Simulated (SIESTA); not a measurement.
Worked example: self-consistent single point of FeO (R3m, 4 atoms in the cell) in SIESTA.

Level of theory: GGA PBEsol, numerical atomic orbitals TZDP, PseudoDojo PBEsol standard norm-conserving potentials (rewritten from UPF to PSML) in SIESTA 5.4.2.

```xyz
4
Lattice="4.3170 2.1585 2.1585 2.1585 4.3170 2.1585 2.1585 2.1585 4.3170" Properties=species:S:1:pos:R:3 pbc="T T T"
Fe     0.0289     0.0289     0.0289
Fe     4.3170     4.3170     4.3170
O      2.1585     2.1585     2.1585
O      6.4755     6.4755     6.4755
```
Moments meant for the start (each program seeds them in its own way; μB, in the order of the atoms Fe Fe O O): 4.0 -4.0 0.0 0.0.

Reference input (self-consistent single point, DFT, GGA PBEsol, numerical atomic orbitals DZP, PseudoDojo PBEsol standard norm-conserving potentials (rewritten from UPF to PSML)): XC.functional = GGA; XC.authors = PBEsol; potentials = PseudoDojo PBEsol standard; PAO.BasisSize = DZP; PAO.EnergyShift = 0.01 Ry; MeshCutoff = 350 Ry; kgrid.MonkhorstPack = 4 4 4; OccupationFunction = FD; ElectronicTemperature = 0.01 eV; Spin = polarized; DM.InitSpin = [1 +4.00, 2 -4.00, 3 +0.00, 4 +0.00]; MaxSCFIterations = 150. This run's input differs from it in these lines:

```diff
@@ -26,3 +26,3 @@
 XC.authors                   PBEsol
-PAO.BasisSize                DZP
+PAO.BasisSize                TZDP
 PAO.EnergyShift              0.01 Ry
```

The program printed (abridged):

```
reinit: Reading from file input.fdf

reinit: System Name: FeO
reinit: System Label: siesta

NOTE on units for spin output:
{S} is the spin magnetic moment, in units of the Bohr magneton,
assuming a g-factor for the electron spin of exactly 2.
The spin magnetic moment is then numerically equal to the charge inbalance,
in units of electrons, between the spin-up and -down channels.

POLgen: Polarization orbital for state 2p
Split-norm parameter is too small, (degenerate 2nd zeta):   0.150000
stopping program

Stopping Program from Node:    0
Stopping Program from Node:    0
```

The program stopped before any SCF iteration, while it was building the basis of oxygen. TZDP asks for a second polarization orbital, and with a split norm of 0.15 this orbital came out degenerate. DZP has only one polarization orbital and doesn't meet this problem.

The starting cell has typed, rounded lattice constants, without a prior relaxation at this level. Its lattice was rescaled by up to half a per cent. One atom was moved a little off its site on purpose.
